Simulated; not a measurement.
A working input for CsCoCuS₂ (I-4m2, 5 atoms in the cell) (DFT, PBEsol, plane waves, PAW files made with PBE):

Input:
```yaml
# CsCoCuS2
crystal:
  lattice:
    - [-1.96191300, 1.96191300, 6.99827800]
    - [1.96191300, -1.96191300, 6.99827800]
    - [1.96191300, 1.96191300, -6.99827800]
  atoms:
    - { symbol: Cs, position: [0.00000000, 0.00000000, 0.00000000] }
    - { symbol: Co, position: [0.75000000, 0.25000000, 0.50000000], spin: 3.0 }
    - { symbol: Cu, position: [0.25000000, 0.75000000, 0.50000000] }
    - { symbol: S, position: [0.66069000, 0.66069000, 0.00000000] }
    - { symbol: S, position: [0.33931000, 0.33931000, 0.00000000] }
basis:
  ecutwfc: 420.0
kpoints:
  mp_grid: { grid: [9, 9, 9] }
hamiltonian:
  xc: pbesol
  pseudopotentials: { paw: { folder: ./paw }, kind: paw }
magnetization:
  spin_polarized: true
scf:
  occupations: { method: methfessel_paxton, width: 0.2 }
output:
  forces: true
  eigenvalues: true
  stress: true
```

The run converged in 23 iterations: free energy E − TS (on the zero of these files) -19040.3305 eV; Fermi level (on the code's own zero) 9.02 eV; pressure -2.90 GPa; largest force (vector length) 0.182 eV/Å; size of the cell's spin moment 2.84 μB. Each of these slips is then made, one at a time:

(1)
```diff
-  occupations: { method: methfessel_paxton, width: 0.2 }
+  occupations: { method: fixed }
```

(2)
```diff
-    - { symbol: Co, position: [0.75000000, 0.25000000, 0.50000000], spin: 3.0 }
+    - { symbol: Co, position: [0.75000000, 0.25000000, 0.50000000] }
-magnetization:
-  spin_polarized: true
```

Task: What happens in each case?

Result: 
(1) Fixed occupations in a spin-polarised run with a free moment. The program stopped before any SCF iteration.
```
Error: inconsistent input (scf.occupations.method, magnetization): a σ = 0 step fill (method: fixed, or a smearing width below the step floor) cannot realise an odd electron count (57) without a locked total moment — the per-k integer fill puts the same N_el/2 bands in each spin channel; set magnetization.spin_polarized: true with magnetization.spi [...]
```

(2) No spin polarisation for a cell with magnetic atoms. The run converged in 14 iterations without an error; against the sound input the free energy rises by 53.9 meV/atom, the pressure goes from -2.90 to -5.72 GPa, the largest force goes from 0.182 to 0.943 eV/Å and the net moment of 0.57 μB/atom is absent without spin.

The starting cell comes from a database of computed structures (which also holds hypothetical and non-ambient phases and stackings), without a prior relaxation at this level. Its lattice was rescaled by a random factor within 2.5 % of one. With one magnetic atom in the cell only a parallel order is possible. The program's pressure includes its estimate of the finite-basis (Pulay) stress.

Left out of this page: 2 runs of the series stopped by limits of time or memory; 3 runs of the series outside the window shown, repeating another row's setting, or not comparable.
